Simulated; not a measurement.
Consider this model of molten B$_{38}$N$_{32}$. The frame is taken from the liquid, at a set temperature of 3800 K (mean kinetic temperature of the stretch 4211 K), run with the CHGNet potential and a short-range wall. N atoms were pushed apart under 1.9 Å during the dynamics, to hinder bonds among them. The volume is set by the preparation, not predicted. It is a model cell: composition and starting density were chosen by hand, and all elements were melted together. Formal charges leave 18 electrons over. Levels lie close to the Fermi energy in this frame, and no moments were tried. The stretch lasted under a few ps.

```xyz
70
Lattice="8.9842 0.0000 0.0000 0.0000 8.9842 0.0000 0.0000 0.0000 8.9842" Properties=species:S:1:pos:R:3 pbc="T T T"
B      8.8425     8.8066     8.4444
B      6.1089     7.6611     4.2995
B      5.1674     4.0290     4.4688
B      1.0097     1.9148     0.5181
B      8.0869     5.4177     1.5895
B      3.0038     1.5612     5.0092
B      4.3983     6.2838     5.6428
B      1.5392     6.6090     1.8672
B      2.3044     5.6992     7.2189
B      0.1132     2.4564     2.3482
B      0.1874     6.4581     8.6284
B      4.4440     7.1033     7.9027
B      5.9824     6.8904     2.7879
B      4.7946     8.9302     6.5708
B      6.9707     4.5635     8.9332
B      7.0075     0.7113     7.9099
B      2.0309     3.4804     8.4647
B      3.2967     3.9540     6.0096
B      7.1618     0.7330     3.5720
B      3.7514     6.3991     1.0240
B      8.8143     8.6168     4.7589
B      6.2250     2.7328     3.2339
B      5.1190     2.7283     1.1492
B      0.9900     4.3839     2.7689
B      2.8000     8.4246     4.5601
B      4.0505     0.3940     1.9751
B      1.2901     1.2334     4.4677
B      2.5917     4.7973     2.2542
B      5.9096     2.3488     8.4904
B      6.0061     1.9256     5.7976
B      1.3552     1.3539     2.9621
B      6.7005     7.6158     7.4125
B      4.9404     0.3127     3.2123
B      6.6684     4.7208     1.7372
B      0.9868     3.5978     5.7576
B      3.1097     3.5611     3.7780
B      8.5268     1.9129     5.8606
B      8.8623     3.4182     8.0632
N      4.3296     1.5352     1.2877
N      2.5631     6.0738     1.5091
N      0.8086     3.5778     0.0868
N      7.3738     8.3628     8.1798
N      2.7060     4.0973     7.3018
N      0.4227     5.9363     2.4750
N      3.5907     0.4933     3.6062
N      6.1851     2.8784     4.7597
N      5.0168     5.1440     5.2372
N      1.3550     3.9625     4.3659
N      0.0222     1.0535     4.9633
N      4.4336     7.4162     0.4017
N      7.0059     1.2445     6.5123
N      7.4552     8.6399     4.4028
N      2.3015     0.1462     5.4324
N      5.9343     1.3461     3.2070
N      1.1143     5.9242     7.9371
N      0.7692     0.9126     8.5331
N      4.7069     1.0309     5.9198
N      5.8239     8.1115     3.0813
N      4.6732     7.6105     4.7033
N      1.8540     1.4932     1.6228
N      3.8270     6.1921     7.0954
N      0.2544     2.8660     6.7000
N      3.5798     3.0317     5.0411
N      8.3034     1.4561     2.2814
N      7.3013     3.3910     8.2131
N      6.0997     3.7076     2.3875
N      5.5096     7.6250     6.9691
N      3.7276     4.0327     2.6520
N      8.2038     5.4692     0.1254
N      5.8967     6.0875     1.7268
```

These are PBE, scalar-relativistic without spin-orbit coupling (plane waves to 420 eV, PAW) values and carry that method's errors. Sampling: the zone centre alone; Fermi-Dirac width 0.1 eV; no spin polarisation. One k-point is coarse where levels lie close to the Fermi energy, as here: forces can move by some tenths of an eV/Å on a denser mesh.

What static pressure (without the ions' kinetic part) does the frame have on this sampling and cutoff?

8.56 GPa

Give the DFT forces beside those of the CHGNet potential, and the mean absolute difference of the components.


| atom | Fx | Fy | Fz | Fx CHGNet | Fy CHGNet | Fz CHGNet |
|---|---|---|---|---|---|---|
| B1 | 1.97 | 0.41 | 1.00 | 0.95 | -0.04 | 0.05 |
| B2 | 0.73 | 0.85 | 4.88 | 1.77 | 0.76 | 3.27 |
| B3 | 2.47 | -1.62 | 2.80 | 2.53 | -0.47 | 3.04 |
| B4 | 1.82 | -1.16 | -0.25 | 0.83 | -0.40 | -0.41 |
| B5 | 3.77 | 1.60 | 0.00 | 3.76 | 2.21 | 0.01 |
| B6 | 2.34 | -1.76 | -0.74 | 3.07 | -2.01 | -0.09 |
| B7 | 0.92 | 2.53 | 0.00 | 0.09 | 2.64 | -0.17 |
| B8 | -13.14 | 3.18 | 3.59 | -9.34 | 3.38 | 2.74 |
| B9 | 1.96 | -0.67 | 2.55 | 1.92 | -0.78 | 1.85 |
| B10 | 1.29 | 4.56 | 0.22 | 1.22 | 3.23 | -0.01 |
| B11 | -2.32 | 0.49 | 1.32 | -1.23 | 0.04 | 0.62 |
| B12 | 0.75 | 0.97 | 2.85 | 1.15 | 1.13 | 2.88 |
| B13 | 0.06 | -3.83 | -3.82 | 0.11 | -5.58 | -3.19 |
| B14 | 1.67 | -5.13 | 0.04 | 0.93 | -4.00 | 0.58 |
| B15 | 3.60 | 0.27 | 0.23 | 2.28 | 0.01 | -0.49 |
| B16 | -3.07 | 4.92 | -2.37 | -1.73 | 4.16 | -1.97 |
| B17 | 2.05 | 1.38 | -2.11 | 1.86 | 0.89 | -1.66 |
| B18 | 0.69 | 0.62 | 2.45 | 0.19 | 0.75 | 2.55 |
| B19 | 1.36 | 1.72 | -4.67 | 1.36 | 1.58 | -2.73 |
| B20 | 4.44 | 4.23 | -1.81 | 3.23 | 2.66 | -1.81 |
| B21 | -1.82 | 1.12 | -0.16 | -2.14 | 0.74 | -0.01 |
| B22 | 0.09 | -3.00 | 4.74 | 0.26 | -3.98 | 5.27 |
| B23 | -0.37 | -2.23 | -1.87 | -0.37 | -2.64 | -0.80 |
| B24 | -0.15 | -0.02 | 1.79 | -0.51 | 0.66 | 2.78 |
| B25 | 7.57 | -3.04 | -7.95 | 6.22 | -3.75 | -6.36 |
| B26 | -3.45 | 4.01 | -3.95 | -3.07 | 2.68 | -0.96 |
| B27 | 3.84 | -1.63 | 1.83 | 3.42 | -0.87 | 2.05 |
| B28 | -0.97 | -2.64 | 0.40 | 0.21 | -1.01 | 0.01 |
| B29 | 4.76 | 0.57 | 1.87 | 3.71 | 1.42 | 1.16 |
| B30 | -2.20 | -2.10 | 0.10 | -2.12 | -1.51 | -0.28 |
| B31 | 1.37 | 0.18 | -6.48 | 1.15 | 0.10 | -5.62 |
| B32 | 1.05 | -2.46 | -0.90 | 2.45 | -3.15 | -1.22 |
| B33 | 4.63 | 0.74 | 2.66 | 2.76 | 0.01 | 1.20 |
| B34 | -2.15 | 3.73 | -1.54 | -1.35 | 3.12 | -0.89 |
| B35 | 0.74 | 0.92 | -4.21 | 0.40 | 1.03 | -2.92 |
| B36 | -2.45 | 0.92 | 0.73 | -1.81 | 0.26 | 0.95 |
| B37 | -4.29 | -0.97 | 4.62 | -3.67 | -0.03 | 4.12 |
| B38 | -5.08 | -1.60 | -2.97 | -3.83 | -0.75 | -2.14 |
| N39 | 0.76 | 0.39 | 0.49 | 2.07 | 2.25 | -0.80 |
| N40 | 9.55 | -5.26 | -1.87 | 6.76 | -4.61 | -1.23 |
| N41 | 2.25 | -2.60 | 1.22 | 2.06 | -3.17 | 1.40 |
| N42 | 6.89 | 2.93 | 4.37 | 5.35 | 3.79 | 4.22 |
| N43 | -0.91 | -1.06 | -0.27 | -1.17 | -0.47 | -0.20 |
| N44 | -2.20 | -1.41 | -1.66 | -2.04 | -3.00 | -1.06 |
| N45 | -2.40 | -0.63 | -0.79 | -1.60 | -0.68 | -2.14 |
| N46 | -0.57 | 4.50 | -0.95 | -0.89 | 4.38 | -0.78 |
| N47 | -1.25 | -2.12 | -0.87 | -0.81 | -2.96 | -1.32 |
| N48 | -0.02 | -0.26 | 1.63 | -0.30 | -0.24 | -0.87 |
| N49 | 0.55 | -0.25 | 0.94 | 1.41 | 0.09 | 0.51 |
| N50 | -1.56 | -1.78 | -2.24 | -1.52 | -0.93 | -2.53 |
| N51 | 3.84 | 1.76 | 0.50 | 3.68 | 0.96 | 1.13 |
| N52 | -0.55 | -4.29 | 2.24 | -0.66 | -4.24 | 1.22 |
| N53 | -4.62 | 5.88 | 6.70 | -4.42 | 6.18 | 5.39 |
| N54 | 0.96 | -2.23 | 0.27 | 1.13 | -0.92 | -0.82 |
| N55 | 5.79 | 0.13 | -5.15 | 4.70 | 0.95 | -3.70 |
| N56 | -4.20 | -3.00 | -0.46 | -3.27 | -2.06 | -0.35 |
| N57 | 0.22 | 4.93 | -0.64 | -0.14 | 4.05 | -0.59 |
| N58 | -1.84 | 5.08 | -6.85 | -1.81 | 5.78 | -4.50 |
| N59 | -3.13 | -4.83 | 6.52 | -2.85 | -3.81 | 5.20 |
| N60 | -1.95 | 1.12 | 2.15 | -1.81 | 0.88 | 3.23 |
| N61 | -5.39 | 0.39 | -2.23 | -5.41 | -0.31 | -2.02 |
| N62 | 0.02 | 1.90 | -1.74 | 0.26 | 0.94 | -1.45 |
| N63 | -0.56 | -2.37 | -0.78 | -1.33 | -2.48 | -1.00 |
| N64 | -2.65 | -3.01 | 3.21 | -2.40 | -2.41 | 2.19 |
| N65 | -1.45 | -0.48 | 1.05 | -2.61 | -1.08 | 1.10 |
| N66 | -2.31 | -2.85 | -2.18 | -1.71 | -1.31 | -3.79 |
| N67 | -4.31 | 2.82 | -0.50 | -4.20 | 2.92 | -0.16 |
| N68 | -1.90 | 0.40 | 0.66 | -1.89 | 0.69 | -0.16 |
| N69 | -2.48 | 2.75 | 1.33 | -2.88 | 1.02 | 2.04 |
| N70 | 0.96 | -2.66 | 1.05 | 1.65 | -2.68 | 0.45 |
(forces in eV/Å)
Mean absolute difference 0.677 eV/Å against an r.m.s. DFT component of 2.98 eV/Å.
